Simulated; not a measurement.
Consider NaCl in the rock salt structure (space group Fm-3m, No. 225; a = 5.6955 Å). Axes: x, y, z lie along the cube axes.

All numbers come from PBE, without spin-orbit coupling.

Before the change:

The pressure is 0.0 kbar and the band gap is 5.00 eV.

It is then changed as follows: uniaxial strain ε_zz = −1.00 %, all other strain components held at zero, atoms relaxed at fixed cell.

Task: Estimate the effect on the energy relative to the base.

Result: The energy grows by 0.4 meV/atom.

Task: What does the calculation give for the pressure after the change?

Result: The pressure (mean of the normal stresses, compression positive) goes from zero to 2.5 kbar.

Task: What happens to the band gap?

Result: The band gap rises by 0.03 eV, from 5.00 eV to 5.03 eV.

Stability against distortions was not tested.
